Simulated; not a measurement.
The (001) surface of anatase TiO2 in its 1x1 cell (cut with top plane O, bottom plane O), outermost plane spacing 0.42 Å in the ideal cut

These are HSE06, at the PBE geometry (plane waves to 420 eV, PAW) values and carry that method's errors.

Set-up: 15 atoms, O10Ti5, 10.5 Å thick at the start; mesh 4x4x1; 0.025 eV smearing; dipole correction on; single point; on the structure that PBE left under its start's symmetry; no spin, no spin-orbit, no U.

The surface energy (mean of both faces) comes out as 1.28 J/m² and the ionisation potential (bulk valence edge below the top vacuum level) is 8.06 eV. The electron affinity (the ionisation potential less the bulk band gap) is 4.44 eV, the gap of the slab on its k-mesh comes out as 2.79 eV and the highest filled level below the top vacuum level is 7.17 eV. The cost comes out as roughly 16 core-minutes.
